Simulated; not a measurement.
(CsPbBr3)4/(CsSnBr3)4 cubic perovskite (001) superlattice on CsSnBr3 +1.0% (CsPbBr3 and CsSnBr3 held in this type, which need not be the stable form; untilted and non-polar, as the cell's symmetry holds it, where a distortion can lie lower), space group P4/mmm.

```yaml
crystal:
  lattice:
    - [5.94890, 0.00000, 0.00000]
    - [0.00000, 5.94890, 0.00000]
    - [0.00000, 0.00000, 47.56194]
  atoms:
    - { symbol: Cs, position: [0.00000, 0.00000, 0.00028] }
    - { symbol: Br, position: [0.50000, 0.50000, 0.00045] }
    - { symbol: Pb, position: [0.50000, 0.50000, 0.06384] }
    - { symbol: Br, position: [0.50000, 0.00000, 0.06375] }
    - { symbol: Br, position: [0.00000, 0.50000, 0.06375] }
    - { symbol: Cs, position: [0.00000, 0.00000, 0.12715] }
    - { symbol: Br, position: [0.50000, 0.50000, 0.12719] }
    - { symbol: Pb, position: [0.50000, 0.50000, 0.19056] }
    - { symbol: Br, position: [0.50000, 0.00000, 0.19054] }
    - { symbol: Br, position: [0.00000, 0.50000, 0.19054] }
    - { symbol: Cs, position: [0.00000, 0.00000, 0.25393] }
    - { symbol: Br, position: [0.50000, 0.50000, 0.25393] }
    - { symbol: Pb, position: [0.50000, 0.50000, 0.31731] }
    - { symbol: Br, position: [0.50000, 0.00000, 0.31733] }
    - { symbol: Br, position: [0.00000, 0.50000, 0.31733] }
    - { symbol: Cs, position: [0.00000, 0.00000, 0.38072] }
    - { symbol: Br, position: [0.50000, 0.50000, 0.38068] }
    - { symbol: Pb, position: [0.50000, 0.50000, 0.44403] }
    - { symbol: Br, position: [0.50000, 0.00000, 0.44412] }
    - { symbol: Br, position: [0.00000, 0.50000, 0.44412] }
    - { symbol: Cs, position: [0.00000, 0.00000, 0.50759] }
    - { symbol: Br, position: [0.50000, 0.50000, 0.50742] }
    - { symbol: Sn, position: [0.50000, 0.50000, 0.56903] }
    - { symbol: Br, position: [0.50000, 0.00000, 0.56910] }
    - { symbol: Br, position: [0.00000, 0.50000, 0.56910] }
    - { symbol: Cs, position: [0.00000, 0.00000, 0.63071] }
    - { symbol: Br, position: [0.50000, 0.50000, 0.63068] }
    - { symbol: Sn, position: [0.50000, 0.50000, 0.69231] }
    - { symbol: Br, position: [0.50000, 0.00000, 0.69232] }
    - { symbol: Br, position: [0.00000, 0.50000, 0.69232] }
    - { symbol: Cs, position: [0.00000, 0.00000, 0.75393] }
    - { symbol: Br, position: [0.50000, 0.50000, 0.75393] }
    - { symbol: Sn, position: [0.50000, 0.50000, 0.81556] }
    - { symbol: Br, position: [0.50000, 0.00000, 0.81555] }
    - { symbol: Br, position: [0.00000, 0.50000, 0.81555] }
    - { symbol: Cs, position: [0.00000, 0.00000, 0.87716] }
    - { symbol: Br, position: [0.50000, 0.50000, 0.87719] }
    - { symbol: Sn, position: [0.50000, 0.50000, 0.93884] }
    - { symbol: Br, position: [0.50000, 0.00000, 0.93877] }
    - { symbol: Br, position: [0.00000, 0.50000, 0.93877] }
```

Method: PBE (plane waves to 420 eV, PAW). No spin–orbit coupling, which would split the Pb 6p conduction bands and lower the conduction-band edge strongly. Its k-point mesh 5×5×1, Fermi–Dirac width 0.01 eV.

**Question.** List the levels next to the gap at Γ of this cell's own (folded) zone, from the top of the valence band, which lies at (½, ½, 0) and not at Γ (the table ends after a fixed count of bands, which can cut a degenerate set).

**Answer.** 
| band | E − E_v (eV) |
|---|---|
| v4 | -2.333 |
| v3 | -2.103 |
| v2 | -2.015 |
| v1 | -1.688 |
| c1 | 1.916 |
| c2 | 2.427 |
| c3 | 2.434 |
| c4 | 2.622 |
